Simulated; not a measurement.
A structure of tetragonal ZrO2 with Ba and one O vacancy, 48 sites off equilibrium:

```xyz
47
Lattice="7.2421 7.2421 0.0000 -7.2421 7.2421 0.0000 0.0000 0.0000 5.2829" Properties=species:S:1:pos:R:3 pbc="T T T"
Ba    -1.8105     4.9294     2.4877
Zr    -1.8105     8.6230     2.4724
Zr     1.8301     1.7788     2.7428
Zr     2.0039     5.2839     2.5332
Zr     1.7910     9.0209     2.7428
Zr    -5.6249     5.2839     2.5332
Zr     5.4316     5.1626     2.6501
Zr    -1.8105     1.5916     2.5288
Zr    -3.8391     3.6876    -0.1008
Zr    -3.5684     7.1222    -0.2080
Zr    -0.0779    -0.1092     0.1308
Zr     0.2181     3.6876    -0.1008
Zr    -0.0526     7.1222    -0.2080
Zr    -0.0620    10.5592     0.0961
Zr     3.6831     3.3171     0.0961
Zr     3.6990     7.1329     0.1308
O     -1.8105     7.1454     1.0787
O     -6.0386     7.2696     1.9012
O      1.8340     3.4588     1.4191
O      2.4176     7.2696     1.9012
O      1.7871    10.7009     1.4191
O     -1.8105    10.5468     1.6280
O      5.4316     7.0311     1.5912
O     -1.8105     4.2019     5.1605
O     -1.8105     7.0613     3.8955
O     -5.5962     7.8039     4.5220
O      2.0837     3.6005     4.0707
O      1.9751     7.8039     4.5220
O      1.5374    10.8426     4.0707
O     -1.8105    11.0068     4.3222
O      5.4316     7.6674     4.2607
O     -4.0874     5.5353     1.0458
O     -3.7566     8.7811     1.2203
O     -0.3544     1.9261     0.8848
O      0.4663     5.5353     1.0458
O      0.1356     8.7811     1.2203
O     -0.1132    12.4341     1.0694
O      3.7343     5.1920     1.0694
O      3.9755     9.1682     0.8848
O     -4.0271     5.5358     3.7804
O     -3.4782     8.9694     3.7760
O     -0.1640     2.5831     3.3652
O      0.4061     5.5358     3.7804
O     -0.1429     8.9694     3.7760
O     -0.1039    12.9486     3.7307
O      3.7249     5.7065     3.7307
O      3.7851     9.8252     3.3652
```

The numbers are results of PBE (plane waves to 420 eV, PAW), not measurements. Scalar-relativistic, without spin–orbit coupling. Its k-point mesh 2×2×4, Fermi–Dirac width 0.01 eV.

Problem. What forces act on the atoms (eV/Å, in the order given), and what is the pressure?

Solution. 
| atom | Fx | Fy | Fz |
|---|---|---|---|
| Ba1 | 0.000 | 0.411 | 0.202 |
| Zr2 | 0.000 | 0.119 | 0.048 |
| Zr3 | -0.195 | -0.134 | -0.115 |
| Zr4 | 0.005 | 0.159 | 0.001 |
| Zr5 | 0.195 | -0.134 | -0.115 |
| Zr6 | -0.005 | 0.159 | 0.001 |
| Zr7 | 0.000 | 0.288 | 0.343 |
| Zr8 | 0.000 | -0.054 | 0.031 |
| Zr9 | 0.128 | -0.327 | -0.027 |
| Zr10 | -0.135 | -0.065 | 0.012 |
| Zr11 | -0.084 | 0.279 | -0.129 |
| Zr12 | -0.128 | -0.327 | -0.027 |
| Zr13 | 0.135 | -0.065 | 0.012 |
| Zr14 | 0.110 | 0.245 | -0.140 |
| Zr15 | -0.110 | 0.245 | -0.140 |
| Zr16 | 0.084 | 0.279 | -0.129 |
| O17 | 0.000 | 0.064 | 0.142 |
| O18 | 0.220 | -0.011 | 0.086 |
| O19 | 0.164 | 0.068 | 0.162 |
| O20 | -0.220 | -0.011 | 0.086 |
| O21 | -0.164 | 0.068 | 0.162 |
| O22 | 0.000 | -0.106 | 0.015 |
| O23 | 0.000 | 0.002 | -0.088 |
| O24 | 0.000 | -0.132 | 0.076 |
| O25 | 0.000 | 0.012 | -0.150 |
| O26 | 0.033 | -0.153 | 0.023 |
| O27 | 0.030 | -0.040 | 0.159 |
| O28 | -0.033 | -0.153 | 0.023 |
| O29 | -0.030 | -0.040 | 0.159 |
| O30 | 0.000 | -0.266 | 0.220 |
| O31 | 0.000 | -0.062 | 0.051 |
| O32 | 0.116 | -0.030 | -0.075 |
| O33 | 0.187 | 0.067 | -0.115 |
| O34 | -0.102 | 0.201 | -0.067 |
| O35 | -0.116 | -0.030 | -0.075 |
| O36 | -0.187 | 0.067 | -0.115 |
| O37 | 0.101 | -0.107 | 0.070 |
| O38 | -0.101 | -0.107 | 0.070 |
| O39 | 0.102 | 0.201 | -0.067 |
| O40 | 0.045 | 0.095 | -0.097 |
| O41 | 0.071 | -0.161 | -0.037 |
| O42 | -0.086 | -0.049 | 0.084 |
| O43 | -0.045 | 0.095 | -0.097 |
| O44 | -0.071 | -0.161 | -0.037 |
| O45 | 0.100 | -0.175 | -0.240 |
| O46 | -0.100 | -0.175 | -0.240 |
| O47 | 0.086 | -0.049 | 0.084 |

Pressure: 2.55 GPa.
